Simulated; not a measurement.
The reference is Ta in the bcc (W type) structure (space group Im-3m, No. 229; relaxed with 0.1 eV smearing).

```
Ta
1.0
   -1.66030     1.66030     1.66030
    1.66030    -1.66030     1.66030
    1.66030     1.66030    -1.66030
Ta
1
Cartesian
  0.00000   0.00000   0.00000
```

Cartesian axes are those of the cell as printed.

The values are results of PBE (PAW; 420 eV plane waves; no spin-orbit coupling), earlier PAW set, not measurements.

One thing is altered: tensile biaxial strain of 2.14 % in the plane normal to [001], as in epitaxy on a mismatched substrate; the out-of-plane cell vector and the atoms relax.

Task: What happens to the energy relative to the base?

Result: The energy rises by 11 meV/atom.

Task: What does the calculation give for the ratio −ε⊥/ε∥ after the change?

Result: The ratio −ε⊥/ε∥ comes out as 1.21.

Stability against distortions was not tested. The final runs are not spin-polarised.
